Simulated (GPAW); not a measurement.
# One base run on Be (P1, 4 atoms in the cell) and variants with one or two settings moved

```
Be
1.0
    2.27001     0.00000     0.00000
   -1.13501     1.96589     0.00000
    0.00000     0.00000     7.30379
Be
4
Cartesian
  0.00025  -0.00598  -0.01285
  0.01032   0.02756   3.65261
  0.00115   1.29978   1.87574
  1.12329   0.64453   5.44020
```

Base run A: PBE, GPAW PAW datasets PBE (gpaw-data 1.0.1) run with GPAW, self-consistent single point.

Its settings: mode = pw; ecut = 800 eV; xc = PBE; kpts = 11 11 3; mesh shift (steps) = 0 0 0; occupations.name = methfessel-paxton; occupations.width = 0.136 eV; occupations.order = 1; nbands = -10; convergence.density = 1e-05 e/electron; symmetry.symmorphic = false; symmetry.tolerance = 0.0005; maxiter = 100.

The starting cell was generated: these elements placed on a structure prototype, without a prior relaxation; it need not be a known phase or ordering of this composition. Its atoms were displaced at random from the sites of space group no. 194.

ΔF is the free energy per atom less that of run A. A dash stands where there is no value to compare (another energy zero or no entropy term, no result, no spin, no clean gap, or a mesh too coarse for one). Absolute energies have different zeros for different potentials, functionals, Hubbard and dispersion terms and are not compared across them.

Run A gave: pressure (GPa) -2.05; largest force (eV/Å) 0.426; k-points 182; valence electrons 8.

Runs:
- B: nbands: -10 → -32
- C: xc: PBE → vdW-DF-cx (libvdwxc) [vdW-DF-cx]
- D: occupations.width: 0.136 eV → 0.5 eV
- E: symmetry.symmorphic: false → default; symmetry.tolerance: 0.0005 → default; symmetry: default → off
- F: kpts: 11 11 3 → 8 8 2; occupations.width: 0.136 eV → 0.1 eV
- G: ecut: 800 eV → 560 eV
- H: 1 x 2 x 1 supercell, mesh divided and rounded up; kpts: 11 11 3 → 11 6 3; nbands: -10 → -14
- I: mixer.beta: default → 0.05; mixer.weight: default → 100
- J: mixer.beta: default → 0.3
- K: xc: PBE → MGGA_X_R2SCAN+MGGA_C_R2SCAN [r2SCAN]
- L: convergence.density: 1e-05 e/electron → default; convergence.forces: default → 1e-05 eV/Å

Q: What does run C change against A?

A: The pressure goes from -2.05 to 0.59 GPa and the largest force moves little (0.426 to 0.436 eV/Å).

Q: What does run G change against A?

A: The free energy goes up by 1.4 meV/atom, the pressure hardly changes (-2.05 to -2.12 GPa) and the largest force hardly changes (0.426 to 0.427 eV/Å).

```tsv
run	ΔF (meV/atom)	pressure (GPa)	largest force (eV/Å)	k-points	valence electrons
A	0.00	-2.05	0.426	182	8
B	0.00	-2.05	0.426	182	8
C	–	0.59	0.436	182	8
D	0.20	-2.07	0.435	182	8
E	0.00	-2.05	0.426	363	8
F	6.4	-2.06	0.476	68	8
G	1.44	-2.12	0.427	182	8
H	-4.3	-2.06	0.439	100	16
I	0.00	-2.05	0.426	182	8
J	0.00	-2.05	0.426	182	8
K	–	-2.11	0.460	182	8
L	0.00	-2.05	0.426	182	8
```
